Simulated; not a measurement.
A stack in vacuum: CaF2-ML (1×1) on GaS (1×1), started at antiparallel, no shift (with S of the lower layer towards F of the upper; facing atoms over hollows or bridges; CaF2-ML a predicted or substrate-bound sheet, here free; layers strained to one cell).

Values marked by level come from PBE+D3(BJ) (plane waves to 420 eV, PAW); PBE (plane waves to 420 eV, PAW); r2SCAN (plane waves to 500 eV, PAW); PBE+D3(BJ) with spin-orbit coupling (plane waves to 420 eV, PAW); HSE06 (plane waves to 420 eV, PAW). Geometries and values that name no level are of the first. Values not marked SOC have no spin–orbit coupling; PBE gaps are too small against experiment. Its k-point mesh 9×9×1, Fermi–Dirac width 0.01 eV. HSE06 ran on meshes of its own (9×9×1); its edges and gaps are taken over the mesh and over extra points off it, mostly where PBE has its edges. A dipole correction is on.

Task: Predict its spacing, binding, gap and band alignment.

Result: The gap between facing atomic planes is 2.72 Å and the step of the vacuum level across the stack (top less bottom) is +0.02 eV. The interaction energy of the frozen layers is -16.2 meV/Å², the interaction energy without the D3 term at this geometry is +2.1 meV/Å² and the interaction energy at r2SCAN, without a dispersion term, at this geometry is -4.3 meV/Å². The r2SCAN gap over the mesh and listed points off it is 2.84 eV. The spacing and interaction energy when relaxed at plain PBE (a flat surface, so the spacing is loose) is 3.5 Å and -0.8 meV/Å². The PBE gap over the mesh and listed points off it is 2.53 eV, indirect (lowest direct gap 2.69 eV). The valence and conduction edges under the vacuum level of the lower face is 6.26 and 3.73 eV and the HSE06 gap at the same geometry is 3.30 eV. The PBE+SOC gap at the same geometry is 2.53 eV. The valence and conduction offsets, upper less lower, from the shift of the potential inside the sheets is -2.59 and +2.01 eV, the pair of offsets from the separate layers' vacuum levels is -2.53 and +2.07 eV and the alignment of the rigid sheets, which mixing between the layers can blur is type I (straddling).
